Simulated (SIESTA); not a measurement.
```
CELL_PARAMETERS angstrom
      4.42200     0.00000     0.00000
      0.00000     4.42200     0.00000
      0.00000     0.00000     2.87430
ATOMIC_POSITIONS crystal
  Ge 0.00000 0.00000 0.05219
  Ge 0.50000 0.50000 0.50000
  O  0.30600 0.30600 0.00000
  O  0.80600 0.19400 0.50000
  O  0.19400 0.80600 0.50000
  O  0.69400 0.69400 0.00000
```

Computed with GGA PBE, numerical atomic orbitals DZP, PseudoDojo PBE standard norm-conserving potentials (rewritten from UPF to PSML) (SIESTA 5.4.2). The crystal is rutile GeO₂ with one Ge atom moved by 0.15 angstrom. Its atoms are relaxed by conjugate gradients in a fixed cell, with at most 40 steps and a force tolerance of 0.001 eV/Ang.

The set-up and first iterations of a SIESTA log for GeO₂ (Cmm2, 6 atoms in the cell):

```
reinit: Reading from file input.fdf

reinit: System Name: GeO2
reinit: System Label: GeO2

coor:   Atomic-coordinates input format  =     Cartesian coordinates
coor:                                          (in units of alat)

siesta: Atomic coordinates (Bohr) and species
siesta:      0.00000   0.00000   0.28346  1        1
siesta:      4.17818   4.17818   2.71582  1        2
siesta:      2.55705   2.55705   0.00000  2        3
siesta:      6.73523   1.62114   2.71582  2        4
siesta:      1.62114   6.73523   2.71582  2        5
siesta:      5.79932   5.79932   0.00000  2        6

siesta: System type = bulk

initatomlists: Number of atoms, orbitals, and projectors:      6    88    88

siesta: ******************** Simulation parameters ****************************
redata: Spin configuration                          = none
redata: Time-Reversal Symmetry                      = T
redata: Number of Atomic Species                    =        2
   [... lines left out ...]
diag: Use parallel 2D distribution                  =   F
diag: Parallel block-size                           = 64
diag: Parallel distribution                         =     1 x     1
diag: Used triangular part                          = Lower
diag: Absolute tolerance                            =  0.100E-15
diag: Orthogonalization factor                      =  0.100E-05
diag: Memory factor                                 =  1.0000

superc: Internal auxiliary supercell:     5 x     5 x     7  =     175
superc: Number of atoms, orbitals, and projectors:   1050  15400  15400

                        Begin CG opt. move =      0

superc: Internal auxiliary supercell:     5 x     5 x     7  =     175
superc: Number of atoms, orbitals, and projectors:   1050  15400  15400

outcell: Unit cell vectors (Ang):
        4.422000    0.000000    0.000000
        0.000000    4.422000    0.000000
        0.000000    0.000000    2.874300

outcell: Cell vector modules (Ang)   :    4.422000    4.422000    2.874300
outcell: Cell angles (23,13,12) (deg):     90.0000     90.0000     90.0000
outcell: Cell volume (Ang**3)        :     56.2043
new_DM -- step:     1
Initializing Density Matrix...

Attempting to read DM from file... Failed...
DM filled with atomic data:

InitMesh: MESH = 50 x 50 x 36 = 90000
InitMesh: Mesh cutoff (required, used) =   350.000   353.350 Ry

stepf: Fermi-Dirac step function
        iscf     Eharris(eV)        E_KS(eV)     FreeEng(eV)     dDmax    Ef(eV) dHmax(eV)
   scf:    1    -6618.713566    -6651.001145    -6651.001145  1.677184 -6.917275  6.980581
   scf:    2    -6659.646215    -6655.790180    -6655.790180  0.144393 -6.352087  4.122132
   scf:    3    -6658.169931    -6657.504218    -6657.504218  0.228708 -5.560023  1.030390
   scf:    4    -6657.546538    -6657.530154    -6657.530154  0.067241 -5.718717  0.256145
   scf:    5    -6657.535884    -6657.534639    -6657.534639  0.025879 -5.694421  0.027945
```

Question: How does the run end?

Answer: The relaxation ended unconverged: it used up its 40 steps with a largest force component of about 0.007 eV/Ang, still above the tolerance of 0.001 eV/Ang. The final forces sum to about 0.008 eV/Ang along z instead of zero, so the error of the real-space mesh (egg-box effect) is as large as the forces that are left, and the tolerance is too tight for this mesh. The log goes on:

```
   [... 5 lines left out ...]
   scf:   11    -6657.534811    -6657.534811    -6657.534811  0.000034 -5.685786  0.000594
   scf:   12    -6657.534811    -6657.534811    -6657.534811  0.000018 -5.685706  0.000450
   scf:   13    -6657.534811    -6657.534811    -6657.534811  0.000012 -5.685658  0.000343
   scf:   14    -6657.534811    -6657.534811    -6657.534811  0.000008 -5.685624  0.000247
SCF Convergence by DM+H criterion
max |DM_out - DM_in|         :     0.0000079646
max |H_out - H_in|      (eV) :     0.0002473991
SCF cycle converged after 14 iterations

Using DM_out to compute the final energy and forces

siesta: E_KS(eV) =            -6657.5348

siesta: E_KS - E_eggbox =     -6657.5348

siesta: Atomic forces (eV/Ang):
     1    0.000000    0.000000   -3.580438
     2    0.000000   -0.000000   -0.108430
     3   -0.140318   -0.140318    0.034081
     4   -0.542217    0.542216    1.808360
     5    0.542217   -0.542216    1.808360
     6    0.140318    0.140318    0.034081
   Tot    0.000000   -0.000000   -0.003987
   Max    3.580438
   Res    1.070532    sqrt( Sum f_i^2 / 3N )
   Max    3.580438    constrained

Stress tensor Voigt[x,y,z,yz,xz,xy] (kbar):     -196.12     -196.12     -294.13       -0.00        0.00       24.45
(Free)E + p*V (eV/cell)    -6649.5089
Target enthalpy (eV/cell)    -6657.5348

   [... lines left out ...]
outcell: Cell volume (Ang**3)        :     56.2043
        iscf     Eharris(eV)        E_KS(eV)     FreeEng(eV)     dDmax    Ef(eV) dHmax(eV)
siesta: FreeEng =     -6657.800198
siesta: Cell volume =         56.204304 Ang**3
siesta:         200.25315368        199.86759403  kBar
   [... lines left out ...]
              0.005   0.007   0.006   0.007   0.005
   4  6.731   1.920  -0.108   1.924   1.707   1.924  -0.249  -0.170  -0.249
   [... 5 lines left out ...]

mulliken: Qtot =       52.000

Mulliken Atomic Populations:
Atom #   charge [q] valence [e]  Species
     1     1.461737   12.538263  Ge
     2     1.461859   12.538141  Ge
     3    -0.730916    6.730916  O
     4    -0.730882    6.730882  O
     5    -0.730882    6.730882  O
     6    -0.730916    6.730916  O
 Total    -0.000000
```

The starting cell has typed, rounded lattice constants, without a prior relaxation at this level. Its lattice was rescaled by up to half a per cent. For this run, on top of that: one atom moved by 0.15 angstrom. Values carry the incompleteness of an atom-centred basis.

The run was DFT, GGA PBE, numerical atomic orbitals DZP, PseudoDojo PBE standard norm-conserving potentials (rewritten from UPF to PSML). Main settings of its input:

XC.functional: GGA
XC.authors: PBE
potentials: PseudoDojo PBE standard
PAO.BasisSize: DZP
PAO.EnergyShift: 0.005 Ry
MeshCutoff: 350 Ry
kgrid.MonkhorstPack: 3 3 4
OccupationFunction: FD
ElectronicTemperature: 50 meV
MaxSCFIterations: 150
SCF.Mixer.Method: Broyden
SCF.Mixer.Weight: 0.2
